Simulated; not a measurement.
Wurtzite ZnTe (metastable phase), treated with r²SCAN (plane waves, PAW).

Numerical settings: plane-wave cutoff 560 eV, 12×12×6 k mesh (along the axes of the cell as run), Fermi–Dirac smearing 0.01 eV, scalar-relativistic PAW data made under PBE.

Shape and atoms are relaxed at each volume.

The direct gap at Γ against volume; x = 100 ln(V/28.584 Å³). One gap is withheld.

```
V (Å³/atom)      x  gap (eV)
-----------  -----  --------
27.440       -4.08         ?
28.012       -2.02     1.928
28.584        0.00     1.827
29.156        1.98     1.725
29.727        3.92     1.632
```

Task: Fit a straight line to the rows shown, give the volume deformation potential and predict the withheld gap.

Result: Means of the 4 rows: x̄ = 0.970, ȳ = 1.7780 eV. Σ(x − x̄)(y − ȳ) = -0.9803 and Σ(x − x̄)² = 19.604, so the slope is -0.0500 eV per unit of x, and dE_g/d ln V = -5.0 eV. At x = -4.08: 1.7780 + (-0.0500) × (-4.08 − (0.970)) = 2.030 eV. The run gives 2.036 eV, 0.006 eV above the line.

Spin–orbit coupling is not included; with these elements it can move the gap by several tenths of an eV or more.

Note: the bulk modulus comes from volumes at which shape and atoms were relaxed.
